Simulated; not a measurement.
## Effect of biaxial strain +0.50 %, plane normal [001], relaxed out of plane on Li2Se

Base system: Li2Se in the anti-fluorite structure (space group Fm-3m, No. 225; a = 6.006 Å). Axes: x, y, z lie along the cube axes.

Perturbation: biaxial strain +0.50 %, plane normal [001], relaxed out of plane (Cartesian); in-plane vectors clamped, the third vector and the atoms free.

Calculations: PBE/PAW, no SOC. Settings: 10×10×10 k-points, 0.05 eV Fermi–Dirac smearing.

The volume per atom increases by 0.135 Å³, from 18.06 Å³ to 18.19 Å³ and the energy is nearly the same. The pressure (mean of the normal stresses, compression positive) goes from zero to -2.5 kbar and the band gap decreases by 0.03 eV, from 2.98 eV to 2.95 eV. The gap character amounts to indirect, Γ → M and the smallest direct gap drops by 0.05 eV (3.38 eV → 3.33 eV). The electron mass changes from 0.63 mₑ along k, 0.32 mₑ across (at X) to 0.62 mₑ along k, 0.32 mₑ across (at X) and the hole mass is 0.36 mₑ out of plane, 0.82 mₑ in plane (at Γ). The valence-band top at Γ (three highest levels, from the VBM) becomes 0.00, -0.02, -0.02 eV (base: 0.00, 0.00, 0.00 eV) and the valley order (the lowest conduction-band minima on the path, energy above the VBM, named in the base's zone) goes from X along ⟨100⟩ 2.98 eV; Γ 3.38 eV to X along [001] 2.95 eV; X along [100] 2.98 eV; Γ 3.33 eV. The out-of-plane strain comes out as -0.25 %.

Masses are band curvatures over ±0.01 Å⁻¹ around the edge. Along k means along the line from Γ to the band edge. Whether these cells are dynamically stable was not tested. k-point labels follow each cell's own Brillouin zone.
